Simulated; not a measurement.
Response to strain in BeSe

The reference is BeSe in the zinc blende structure (space group F-43m, No. 216).

```
CELL_PARAMETERS angstrom
      0.00000     2.58889     2.58889
      2.58889     0.00000     2.58889
      2.58889     2.58889     0.00000
ATOMIC_POSITIONS crystal
  Se 0.75000 0.75000 0.75000
  Be 0.00000 0.00000 0.00000
```

Cartesian axes are those of the cell as printed.

Strains are applied to the cell and any free atomic positions relax; under biaxial strain the out-of-plane vector relaxes too.

Level of theory: plane-wave PAW DFT at the PBE level (unnamed code 420 eV), no SOC.

Notes on the quantities. energy relative to the base: free energy F.

| biaxial strain, plane normal [001], relaxed out of plane (%) | energy relative to the base (meV/atom) |
|---|---|
| -2.97 | 14.2 |
| -1.6 | 4.0 |
| -1.21 | ? |
| -0.62 | 0.6 |
| 0 | 0.0 |

Fit ΔE = Aε² + Bε³ (ε in %) to the rows shown and predict the withheld row.

Least squares on the printed values gives A = 1.51 and B = -0.034 meV/atom (largest residual 0.0 meV/atom); this predicts 2.3 meV/atom, and the run gives 2.3 meV/atom, in agreement.

Stability against distortions was not tested.
